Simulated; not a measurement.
A periodic cell of GaN (wurtzite) whose third vector is tilted, so that it holds one planar fault; atoms relaxed along the normal.

```
CELL_PARAMETERS angstrom
      5.57427     0.00000     0.00000
      0.00000     6.15222     0.00000
      0.00000    -0.49428    16.45706
ATOMIC_POSITIONS crystal
  Ga 0.00000 0.27906 0.06378
  N  0.33333 0.36786 0.05411
  Ga 0.33333 0.35512 0.94747
  N  0.00000 0.44381 0.93649
  Ga 0.50000 0.85512 0.94747
  N  0.83333 0.94381 0.93649
  Ga 0.83333 0.77906 0.06378
  N  0.50000 0.86786 0.05411
  Ga 0.00000 0.56574 0.22599
  N  0.33333 0.65395 0.20904
  Ga 0.33333 0.92263 0.14765
  N  0.00000 0.01022 0.12305
  Ga 0.50000 0.42263 0.14765
  N  0.83333 0.51022 0.12305
  Ga 0.83333 0.06574 0.22599
  N  0.50000 0.15395 0.20904
  Ga 0.00000 0.85243 0.38831
  N  0.33333 0.94048 0.36930
  Ga 0.33333 0.20922 0.30880
  N  0.00000 0.29702 0.28679
  Ga 0.50000 0.70922 0.30880
  N  0.83333 0.79702 0.28679
  Ga 0.83333 0.35243 0.38831
  N  0.50000 0.44048 0.36930
  Ga 0.00000 0.13911 0.55048
  N  0.33333 0.22705 0.53019
  Ga 0.33333 0.49580 0.46971
  N  0.00000 0.58372 0.44922
  Ga 0.50000 0.99580 0.46971
  N  0.83333 0.08372 0.44922
  Ga 0.83333 0.63911 0.55048
  N  0.50000 0.72705 0.53019
  Ga 0.00000 0.42582 0.71304
  N  0.33333 0.51363 0.69112
  Ga 0.33333 0.78236 0.63055
  N  0.00000 0.87039 0.61133
  Ga 0.50000 0.28236 0.63055
  N  0.83333 0.37039 0.61133
  Ga 0.83333 0.92582 0.71304
  N  0.50000 0.01363 0.69112
  Ga 0.00000 0.71269 0.87773
  N  0.33333 0.80017 0.85171
  Ga 0.33333 0.06887 0.79057
  N  0.00000 0.15707 0.77357
  Ga 0.50000 0.56887 0.79057
  N  0.83333 0.65707 0.77357
  Ga 0.83333 0.21269 0.87773
  N  0.50000 0.30017 0.85171
```

k-points: Γ-centred 5×4×2 mesh; occupations: Fermi-Dirac, 0.050 eV; spin polarisation not allowed. Scalar-relativistic, no spin-orbit coupling.

Question: By how much is the crystal slipped, and what fault energy does PBE give against the unslipped cell?

Answer: On the pyramidal II {11-22} plane the upper crystal moved by 5/18 of 1/3<11-23>, a shift of (0.00, 1.71) Å; the fault energy is 3230 mJ/m² at the held height of the stack.
